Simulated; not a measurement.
Si under a change: uniaxial strain ε_zz = −1.00 %

Consider Si in the diamond structure (space group Fd-3m, No. 227; a = 5.470 Å). Axes: x, y, z lie along the cube axes.

Modification: the cell is compressed by 1.00 % along z with no lateral relaxation, atoms relaxed at fixed cell.

Computed with PBE, without spin-orbit coupling. Settings: 10×10×10 k-points, 0.05 eV Fermi–Dirac smearing.

- Volume per atom = 20.26 Å³ (base 20.46 Å³)
- Space group = I4_1/amd (No. 141) (base Fd-3m (No. 227))
- Shortest interatomic distance = 2.361 Å (base 2.369 Å)
- Energy relative to the base (free energy F) = +1.0 meV/atom
- Pressure (mean of the normal stresses, compression positive) = 0.90 GPa (base 0.00 GPa)
- Band gap = 0.49 eV (base 0.61 eV)
- Gap character = indirect, Γ → Γ–M (87 % along)
- Smallest direct gap = 2.49 eV (base 2.55 eV)
- Electron mass = 0.93 mₑ along k, 0.20 mₑ across (off the special points) (base 0.94 mₑ along k, 0.20 mₑ across (off the special points))
- Hole mass = 0.16 mₑ along z, 0.26 mₑ across (at Γ)
- Valence-band top at Γ (three highest levels, from the VBM) = 0.00, -0.07, -0.07 eV (base 0.00, 0.00, 0.00 eV)
- Stress (xx, yy, zz, yz, xz, xy; compression positive) = (0.59, 0.59, 1.54, 0.00, 0.00, 0.00) GPa

Masses are band curvatures over ±0.01 Å⁻¹ around the edge. Along k means along the line from Γ to the band edge. Stability against distortions was not tested. Labels are those of the standard path for the cell's own space group.
